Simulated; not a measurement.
The reference is a 15-atom supercell of WSi₂ (space group I4/mmm, No. 139; a = 3.2292 Å, c = 7.8672 Å) at its relaxed geometry.

Computed with PBE, scalar-relativistic without spin-orbit coupling.

Perturbation: a neutral Li interstitial (started 1.75 Å from the nearest host atom), atoms relaxed at fixed cell, starting from a slightly rattled geometry.

Task: Predict the new final site of the added atom and largest displacement of a host atom from its site in the perfect cell.

Result: The final site of the added atom amounts to 4 Si at 2.00 Å and 4 W at 2.52 Å; the largest displacement of a host atom from its site in the perfect cell comes out as 0.27 Å.

In so small a cell the defect repeats every few ångströms: this is an ordered compound, not a dilute defect. All final runs are without spin polarisation. The defect cell is not spin-polarised.
